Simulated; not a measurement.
A structure of SrHfO3/KTaO3 cubic perovskite (001) superlattice Hf4K3Sr5Ta4O24 on SrHfO3, with like interfaces (SrHfO3 held in this type, which need not be the stable form; untilted and non-polar, as the cell's symmetry holds it, where a distortion can lie lower) off equilibrium:

```yaml
crystal:
  lattice:
    - [4.15038, 0.00000, 0.00000]
    - [0.00000, 4.15038, 0.00000]
    - [0.00000, 0.00000, 32.54688]
  atoms:
    - { symbol: Sr, position: [0.00000, 0.00000, 0.00000] }
    - { symbol: O, position: [0.50000, 0.50000, 0.00000] }
    - { symbol: Hf, position: [0.50000, 0.50000, 0.06376] }
    - { symbol: O, position: [0.50000, 0.00000, 0.06376] }
    - { symbol: O, position: [0.00000, 0.50000, 0.06376] }
    - { symbol: Sr, position: [0.00000, 0.00000, 0.12752] }
    - { symbol: O, position: [0.50000, 0.50000, 0.12752] }
    - { symbol: Hf, position: [0.50000, 0.50000, 0.19128] }
    - { symbol: O, position: [0.50000, 0.00000, 0.19128] }
    - { symbol: O, position: [0.00000, 0.50000, 0.19128] }
    - { symbol: Sr, position: [0.00000, 0.00000, 0.25504] }
    - { symbol: O, position: [0.50000, 0.50000, 0.25504] }
    - { symbol: Hf, position: [0.50000, 0.50000, 0.31880] }
    - { symbol: O, position: [0.50000, 0.00000, 0.31880] }
    - { symbol: O, position: [0.00000, 0.50000, 0.31880] }
    - { symbol: Sr, position: [0.00000, 0.00000, 0.38256] }
    - { symbol: O, position: [0.50000, 0.50000, 0.38256] }
    - { symbol: Hf, position: [0.50000, 0.50000, 0.44632] }
    - { symbol: O, position: [0.50000, 0.00000, 0.44632] }
    - { symbol: O, position: [0.00000, 0.50000, 0.44632] }
    - { symbol: Sr, position: [0.00000, 0.00000, 0.51008] }
    - { symbol: O, position: [0.50000, 0.50000, 0.51008] }
    - { symbol: Ta, position: [0.50000, 0.50000, 0.57240] }
    - { symbol: O, position: [0.50000, 0.00000, 0.57240] }
    - { symbol: O, position: [0.00000, 0.50000, 0.57240] }
    - { symbol: K, position: [0.00000, 0.00000, 0.63328] }
    - { symbol: O, position: [0.50000, 0.50000, 0.63328] }
    - { symbol: Ta, position: [0.50000, 0.50000, 0.69416] }
    - { symbol: O, position: [0.50000, 0.00000, 0.69416] }
    - { symbol: O, position: [0.00000, 0.50000, 0.69416] }
    - { symbol: K, position: [0.00000, 0.00000, 0.75504] }
    - { symbol: O, position: [0.50000, 0.50000, 0.75504] }
    - { symbol: Ta, position: [0.50000, 0.50000, 0.81592] }
    - { symbol: O, position: [0.50000, 0.00000, 0.81592] }
    - { symbol: O, position: [0.00000, 0.50000, 0.81592] }
    - { symbol: K, position: [0.00000, 0.00000, 0.87680] }
    - { symbol: O, position: [0.50000, 0.50000, 0.87680] }
    - { symbol: Ta, position: [0.50000, 0.50000, 0.93768] }
    - { symbol: O, position: [0.50000, 0.00000, 0.93768] }
    - { symbol: O, position: [0.00000, 0.50000, 0.93768] }
```

The numbers are results of PBE (plane waves to 420 eV, PAW), not measurements. Spin–orbit coupling is left out; the runs are not spin-polarised. Its k-point mesh 9×9×1, Fermi–Dirac width 0.05 eV.

Task: What forces act on the atoms (eV/Å, in the order given), and what is the pressure?

Result: 
```json
[
 {"atom": "Sr1", "Fx": "0.000", "Fy": "0.000", "Fz": "-0.305"},
 {"atom": "O2", "Fx": "0.000", "Fy": "0.000", "Fz": "-0.381"},
 {"atom": "Hf3", "Fx": "0.000", "Fy": "0.000", "Fz": "0.289"},
 {"atom": "O4", "Fx": "0.000", "Fy": "0.000", "Fz": "-0.052"},
 {"atom": "O5", "Fx": "0.000", "Fy": "0.000", "Fz": "-0.052"},
 {"atom": "Sr6", "Fx": "0.000", "Fy": "0.000", "Fz": "0.021"},
 {"atom": "O7", "Fx": "0.000", "Fy": "0.000", "Fz": "-0.077"},
 {"atom": "Hf8", "Fx": "0.000", "Fy": "0.000", "Fz": "0.022"},
 {"atom": "O9", "Fx": "0.000", "Fy": "0.000", "Fz": "-0.008"},
 {"atom": "O10", "Fx": "0.000", "Fy": "0.000", "Fz": "-0.008"},
 {"atom": "Sr11", "Fx": "0.000", "Fy": "0.000", "Fz": "0.000"},
 {"atom": "O12", "Fx": "0.000", "Fy": "0.000", "Fz": "0.000"},
 {"atom": "Hf13", "Fx": "0.000", "Fy": "0.000", "Fz": "-0.022"},
 {"atom": "O14", "Fx": "0.000", "Fy": "0.000", "Fz": "0.008"},
 {"atom": "O15", "Fx": "0.000", "Fy": "0.000", "Fz": "0.008"},
 {"atom": "Sr16", "Fx": "0.000", "Fy": "0.000", "Fz": "-0.021"},
 {"atom": "O17", "Fx": "0.000", "Fy": "0.000", "Fz": "0.077"},
 {"atom": "Hf18", "Fx": "0.000", "Fy": "0.000", "Fz": "-0.289"},
 {"atom": "O19", "Fx": "0.000", "Fy": "0.000", "Fz": "0.052"},
 {"atom": "O20", "Fx": "0.000", "Fy": "0.000", "Fz": "0.052"},
 {"atom": "Sr21", "Fx": "0.000", "Fy": "0.000", "Fz": "0.305"},
 {"atom": "O22", "Fx": "0.000", "Fy": "0.000", "Fz": "0.381"},
 {"atom": "Ta23", "Fx": "0.000", "Fy": "0.000", "Fz": "1.799"},
 {"atom": "O24", "Fx": "0.000", "Fy": "0.000", "Fz": "-1.044"},
 {"atom": "O25", "Fx": "0.000", "Fy": "0.000", "Fz": "-1.044"},
 {"atom": "K26", "Fx": "0.000", "Fy": "0.000", "Fz": "0.315"},
 {"atom": "O27", "Fx": "0.000", "Fy": "0.000", "Fz": "-1.217"},
 {"atom": "Ta28", "Fx": "0.000", "Fy": "0.000", "Fz": "0.814"},
 {"atom": "O29", "Fx": "0.000", "Fy": "0.000", "Fz": "-0.163"},
 {"atom": "O30", "Fx": "0.000", "Fy": "0.000", "Fz": "-0.163"},
 {"atom": "K31", "Fx": "0.000", "Fy": "0.000", "Fz": "0.000"},
 {"atom": "O32", "Fx": "0.000", "Fy": "0.000", "Fz": "0.000"},
 {"atom": "Ta33", "Fx": "0.000", "Fy": "0.000", "Fz": "-0.814"},
 {"atom": "O34", "Fx": "0.000", "Fy": "0.000", "Fz": "0.163"},
 {"atom": "O35", "Fx": "0.000", "Fy": "0.000", "Fz": "0.163"},
 {"atom": "K36", "Fx": "0.000", "Fy": "0.000", "Fz": "-0.315"},
 {"atom": "O37", "Fx": "0.000", "Fy": "0.000", "Fz": "1.217"},
 {"atom": "Ta38", "Fx": "0.000", "Fy": "0.000", "Fz": "-1.799"},
 {"atom": "O39", "Fx": "0.000", "Fy": "0.000", "Fz": "1.044"},
 {"atom": "O40", "Fx": "0.000", "Fy": "0.000", "Fz": "1.044"}
]
```

Pressure: -3.52 GPa.
